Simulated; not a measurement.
Surface energy of the (321) surface of bcc Nb in its 1x1 cell, outermost plane spacing 0.88 Å in the ideal cut, worked from total energies, which count from the potentials' own zero.

Computed with PBE (plane waves to 420 eV, PAW).

Set-up: 12 atoms, 9.7 Å thick at the start (thin: gaps and levels are the slab's own); mesh 13x6x1; 0.1 eV smearing; dipole correction on; all atoms relaxed; symmetry of the start imposed; no spin, no spin-orbit, no U.

```csv
quantity,value
"slab, Nb12",-54621.5595 eV
"bulk cell, Nb, on the slab's in-plane mesh",-4552.2849 eV
area of one face,20.508 Å²
```

**Question.** What surface energy follows, as the mean over the slab's two faces?

**Answer.** the slab holds N = 12 bulk cells, so E(slab) − N·E(bulk) = 5.859 eV. Divided by 2A = 41.02 Å² this is 142.9 meV/Å², and with 1 eV/Å² = 16.02 J/m², γ = 2.29 J/m².
